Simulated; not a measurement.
Start from TiB2 (space group P6/mmm, No. 191).

```
CELL_PARAMETERS angstrom
      3.03184     0.00000     0.00000
     -1.51592     2.62565     0.00000
      0.00000     0.00000     3.22428
ATOMIC_POSITIONS crystal
  Ti 0.00000 0.00000 0.00000
  B  0.33333 0.66667 0.50000
  B  0.66667 0.33333 0.50000
```

The other end (x = 1) is HfB₂ (space group P6/mmm, No. 191): 9.96 Å³/atom, gap zero.

Calculations: plane-wave PAW DFT at the PBE level (unnamed code 420 eV), without spin-orbit coupling, earlier PAW set.

Base values:

The band gap is zero and the shortest interatomic distance is 1.750 Å.

One thing is altered: Hf replaces 25.0 % of the Ti, ordered in a cell of 12 atoms (starting symmetry P6/mmm) and fully relaxed.

Tabulated Pauling electronegativity and covalent radius: Ti 1.54, 1.60 Å; Hf 1.30, 1.75 Å.

Starting cell:

```xyz
12
Lattice="0.0000 0.0000 -3.2677 -3.0727 -5.3220 0.0000 -3.0727 5.3220 0.0000" Properties=species:S:1:pos:R:3 pbc="T T T"
Ti     0.0000     0.0000     0.0000
Hf    -4.6090    -2.6610     0.0000
Ti    -3.0727     0.0000     0.0000
Ti    -1.5363    -2.6610     0.0000
B     -3.0727    -3.5480    -1.6339
B     -4.6090    -0.8870    -1.6339
B     -3.0727     1.7740    -1.6339
B     -1.5363    -0.8870    -1.6339
B     -4.6090     0.8870    -1.6339
B     -3.0727    -1.7740    -1.6339
B     -1.5363     0.8870    -1.6339
B     -3.0727     3.5480    -1.6339
```

Question: How does this affect the mixing energy?

Answer: The mixing energy is +0.02 eV/atom (to 0.01 eV only: unlike meshes or grids).

Question: Predict the new band gap.

Answer: The band gap is still zero.

Question: How does this affect the shortest interatomic distance?

Answer: The shortest interatomic distance falls by 0.009 Å to 1.741 Å.

Question: What happens to the deviation of the volume from the linear?

Answer: The deviation of the volume from the linear (Vegard-type) interpolation is +0.4 %.

Each cell is one ordered arrangement of few atoms, which overstates ordering effects compared with a random alloy. Whether these cells are dynamically stable was not tested. All final runs are without spin polarisation.
